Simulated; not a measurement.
Consider HfN in the rock salt structure (space group Fm-3m, No. 225; relaxed with 0.1 eV smearing).

```xyz
2
Lattice="0.0000 2.2509 2.2509 2.2509 0.0000 2.2509 2.2509 2.2509 0.0000" Properties=species:S:1:pos:R:3 pbc="T T T"
Hf     0.0000     0.0000     0.0000
N      2.2509     2.2509     2.2509
```

Cartesian axes are those of the cell as printed.

Computed with PBEsol, scalar-relativistic without spin-orbit coupling.

Before the change:

| Item | Value |
|---|---|
| Shortest interatomic distance | 2.251 Å |

Modification: uniaxial strain ε_zz = −2.50 %, all other strain components held at zero, atoms relaxed at fixed cell.

Question: Predict the new stress.

Answer: The stress (xx, yy, zz, yz, xz, xy; compression positive) comes out as (2.9, 2.9, 18.3, 0.0, 0.0, 0.0) GPa.

Stability against distortions was not tested. The final runs are not spin-polarised. An odd electron count without spin: HfN.
